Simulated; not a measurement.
## What Li interstitial (started 2.03 Å from the nearest host atom), symmetric start does to Zr

Take an 8-atom supercell of Zr in the hcp (Mg type) structure (space group P6_3/mmc, No. 194; a = 3.185 Å, c = 5.117 Å) at its relaxed geometry as the base.

It is then changed as follows: a neutral Li interstitial (started 2.03 Å from the nearest host atom), symmetric start, atoms relaxed at fixed cell.

All numbers come from PBEsol, PAW, 420 eV (spin-orbit coupling left out), earlier PAW set. Γ-centred 9×9×9 mesh, Fermi–Dirac width 0.05 eV.

| quantity | base | changed | shift |
|---|---|---|---|
| pressure | 0.0 GPa | 9.2 GPa | +9.2 GPa |
| largest displacement of a host atom from its site in the perfect cell | – | 0.38 Å | – |
| final site of the added atom | – | 6 Zr at 2.56 Å (octahedral) | – |

The cell is small, so the values are those of an ordered compound at a high defect concentration; dilute-limit values will differ. The defect started on the symmetric site and kept its symmetry, so it may sit on a saddle. All final runs are without spin polarisation. The defect cell is not spin-polarised.
